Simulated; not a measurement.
The parent structure is Lu in the hcp (Mg type) structure (space group P6_3/mmc, No. 194; a = 3.506 Å, c = 5.482 Å; relaxed with 0.1 eV smearing). Axes: x lies along a and z along c of the hexagonal cell.

Computed with PBE, PAW, 420 eV (without spin-orbit coupling), earlier PAW set.

For the base:

The pressure comes out as 0.0 GPa. The shortest interatomic distance is 3.407 Å.

Now apply this change: tensile biaxial strain of 3.83 % in the plane normal to [001], as in epitaxy on a mismatched substrate; the out-of-plane cell vector and the atoms relax.

Question: Predict the new pressure.

Answer: The pressure (mean of the normal stresses, compression positive) goes from zero to -2.4 GPa.

Question: What does the calculation give for the out-of-plane strain after the change?

Answer: The out-of-plane strain comes out as -1.66 %.

Question: Estimate the effect on the shortest interatomic distance.

Answer: The shortest interatomic distance goes up by 0.011 Å, from 3.407 Å to 3.418 Å.

No phonon test of stability was made.
